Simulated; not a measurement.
Start from Te (space group P3_121, No. 152; a = 4.5209 Å, c = 5.9543 Å; made of chains).

(Cell as relaxed with PBE.)

Levels (PAW): PBE (420 eV, spin-orbit coupling left out); PBEsol (420 eV, no spin-orbit coupling).

Each level relaxes its own structure.

```json
[
 {"quantity": "volume per atom", "PBE": "35.13 Å³", "PBEsol": "[?]"},
 {"quantity": "lattice parameter a", "PBE": "4.521 Å", "PBEsol": "[?]"},
 {"quantity": "lattice parameter c", "PBE": "5.954 Å", "PBEsol": "[?]"},
 {"quantity": "band gap", "PBE": "0.23 eV", "PBEsol": "[?]"}
]
```

Problem. What does PBEsol give?

Solution. 
- volume per atom, PBEsol: 32.03 Å³
- lattice parameter a, PBEsol: 4.317 Å
- lattice parameter c, PBEsol: 5.955 Å
- band gap, PBEsol: about 0.01 eV (all but closed)

PBE's volume per atom lies 3.10 Å³ above PBEsol's (9.7 %); PBE's lattice parameter a lies 0.204 Å above PBEsol's (4.7 %); they disagree on the band gap. Neither level is exact; PBEsol is the comparison here, not a measurement.

Spin-orbit coupling, missing from the scalar runs, can matter with Te. Stability against distortions was not tested. No dispersion term is included, so the spacing between the chains rests on the functional alone and differs strongly between the two. A zero or small gap of Te can be the functional's error rather than a property of the material.
